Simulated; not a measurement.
# (Si,Sn): Sn₃Si₅

A 32-atom cell of (Si,Sn) started in the diamond structure, site fractions Si 0.625, Sn 0.375, short-range order -0.47 in the first shell of the mixed sites (0 is random, a negative value favours unlike neighbours), space group P1 at the end.

The mixing enthalpy is taken against the end members in the diamond type, relaxed in the same cell and mesh.

The numbers are results of PBE (plane waves to 420 eV, PAW), not measurements. No spin–orbit coupling. Its k-point mesh 3×3×3, Fermi–Dirac width 0.01 eV.

volume per atom: 25.78 Å³
Si–Sn bonds: 2.613 Å on average, from 2.565 to 2.659 (44)
Si–Si bonds: 2.412 Å on average, from 2.379 to 2.444 (18)
Sn–Sn bonds: 2.801 Å on average, from 2.790 to 2.812 (2)
mixing enthalpy per site of the mixed sublattice: 137 meV
departure of the mean lattice parameter from Vegard's line: under 0.15 %, inside the noise of the relaxations
PBE gap over the mesh and listed points off it: 0.37 eV

```xyz
32
Lattice="-5.9066 5.9191 5.9090 5.9103 -5.9054 5.8990 5.9069 5.9057 -5.8953" Properties=species:S:1:pos:R:3 pbc="T T T"
Si     5.7248     2.8773    -2.9580
Si     5.7419     0.0102    -0.0283
Si     5.7557    -2.8335     2.7898
Si     3.0560     5.8451    -3.1024
Si    -0.0170    -0.2263     0.0088
Sn     3.1406     2.9651     0.0263
Si     3.0424    -0.1102     2.8953
Si     6.0042     3.1749     3.0086
Si     2.9502    -2.9765     5.8877
Si     0.0058     5.9483    -0.0141
Si     0.0200     2.9094     2.9932
Si     3.0502     5.8480     2.8641
Si    -0.0348    -0.0401     6.0146
Si     3.0359     3.0351     6.0148
Si    -2.9931     5.9304     3.1801
Si    -2.9870     3.1593     5.8900
Sn     1.4148    -1.5275     4.4047
Sn     7.3297     1.4897     1.4672
Sn     1.4332     4.4857    -1.6103
Sn    -1.5302     1.4720     4.4779
Sn     1.4312     1.3295     1.5058
Si     4.5854     4.5149     1.5951
Sn     4.4510     1.5614     4.3945
Si    -4.4183     4.4813     4.4927
Sn    -1.5099     4.4543     1.5387
Sn     1.5005     7.4435     1.4696
Sn     1.5016     4.4567     4.4639
Sn     4.4667    -4.4686     4.4036
Sn     1.4892     1.5125     7.4478
Si     4.4484     4.3589    -4.4234
Si     4.4687     1.3794    -1.5291
Si     4.3690    -1.4283     1.3824
```
